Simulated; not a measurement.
Start of a relaxation of (Sc,Y)Si alloy cell ScY3Si4 (CrB type start), prepared with a machine-learned potential:

```yaml
crystal:
  lattice:
    - [-2.10354, 5.21671, -3.81470]
    - [2.10354, -5.21671, -3.81470]
    - [-6.31368, -5.21795, 0.00000]
  atoms:
    - { symbol: Sc, position: [0.35542, 0.89458, 0.17968] }
    - { symbol: Sc, position: [0.85542, 0.39458, 0.17968] }
    - { symbol: Y, position: [0.10675, 0.14325, 0.67898] }
    - { symbol: Y, position: [0.60675, 0.64325, 0.67898] }
    - { symbol: Y, position: [0.39026, 0.35974, 0.31897] }
    - { symbol: Y, position: [0.89026, 0.85974, 0.31897] }
    - { symbol: Y, position: [0.14246, 0.60754, 0.82744] }
    - { symbol: Y, position: [0.64246, 0.10754, 0.82744] }
    - { symbol: Si, position: [0.56978, 0.68022, 0.03946] }
    - { symbol: Si, position: [0.06978, 0.18022, 0.03946] }
    - { symbol: Si, position: [0.32104, 0.92896, 0.53214] }
    - { symbol: Si, position: [0.82104, 0.42896, 0.53215] }
    - { symbol: Si, position: [0.17746, 0.57254, 0.45001] }
    - { symbol: Si, position: [0.67746, 0.07254, 0.45001] }
    - { symbol: Si, position: [0.93684, 0.81316, 0.97332] }
    - { symbol: Si, position: [0.43684, 0.31316, 0.97332] }
```

All values below come from PBE (plane waves to 420 eV, PAW). No spin–orbit coupling. Its k-point mesh 5×5×4, Fermi–Dirac width 0.05 eV.

Held fixed: nothing of the cell; free forces relaxed under 0.03 eV/Å.

What does it relax into, and how much energy is released?

The energy falls by 0.088 eV, and the end has space group Pm, which the start had and the run cannot lower.

```yaml
crystal:
  lattice:
    - [-2.10792, 5.21106, -3.79685]
    - [2.10792, -5.21106, -3.79685]
    - [-6.32106, -5.20997, 0.00000]
  atoms:
    - { symbol: Sc, position: [0.35306, 0.89694, 0.18110] }
    - { symbol: Sc, position: [0.85306, 0.39694, 0.18110] }
    - { symbol: Y, position: [0.10575, 0.14425, 0.67969] }
    - { symbol: Y, position: [0.60575, 0.64425, 0.67969] }
    - { symbol: Y, position: [0.39339, 0.35661, 0.31920] }
    - { symbol: Y, position: [0.89339, 0.85661, 0.31920] }
    - { symbol: Y, position: [0.14499, 0.60501, 0.82239] }
    - { symbol: Y, position: [0.64499, 0.10501, 0.82239] }
    - { symbol: Si, position: [0.56737, 0.68263, 0.04151] }
    - { symbol: Si, position: [0.06737, 0.18263, 0.04151] }
    - { symbol: Si, position: [0.31834, 0.93166, 0.53445] }
    - { symbol: Si, position: [0.81834, 0.43166, 0.53445] }
    - { symbol: Si, position: [0.18029, 0.56971, 0.45253] }
    - { symbol: Si, position: [0.68029, 0.06971, 0.45253] }
    - { symbol: Si, position: [0.93681, 0.81319, 0.96913] }
    - { symbol: Si, position: [0.43681, 0.31319, 0.96913] }
```
